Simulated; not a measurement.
## PbTe: response to strain

The reference is PbTe in the rock salt structure (space group Fm-3m, No. 225; a = 6.570 Å). Axes: x, y, z lie along the cube axes.

Strains are applied to the cell and any free atomic positions relax; under biaxial strain the out-of-plane vector relaxes too.

Computed with PBE, spin-orbit coupling left out.

Candidates:
(a) isotropic strain −0.82 %
(b) tensor shear ε_yz = −1.85 %
(c) isotropic strain −1.71 %
(d) biaxial strain +4.36 %, plane normal [110], relaxed out of plane

Before the change:

```
Property   Result
--------  -------
Band gap  0.83 eV
```

Task: Order them by band gap, highest first.

Result: (a) isotropic strain −0.82 % (0.78 eV), (c) isotropic strain −1.71 % (0.73 eV), (b) tensor shear ε_yz = −1.85 % (0.65 eV), (d) biaxial strain +4.36 %, plane normal [110], relaxed out of plane (0.56 eV)

A biaxial case was relaxed in a doubled cell and then solved in the primitive one. Spin-orbit coupling, missing from the scalar runs, can matter with Pb and Te. Stability against distortions was not tested.
